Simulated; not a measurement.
NiAs-type CoSb: cohesive energy by level of theory

No measured value is used here.

```csv
level (code),value (eV/atom),cell (Å³/atom)
LDA,5.41,15.79
PBE,[?],16.93
RPBE,3.40,17.33
PBE-D3(BJ),[?],16.32
r²SCAN-D4,3.84,16.35
```

### Question
Fill in the missing entries.

### Answer

- PBE, value (eV/atom): 3.99
- PBE-D3(BJ), value (eV/atom): 4.52

Free atoms are spin-polarised, in the lowest state found; at levels without +SOC their spin–orbit coupling is left out.  Density-functional levels without +SOC have no spin–orbit coupling, which shifts binding energies of heavy elements. Each level is taken at its own relaxed cell. Cutoffs differ between the levels. The program's density-functional and Hartree–Fock values are scalar-relativistic unless marked +SOC, with PAW data made under PBE.
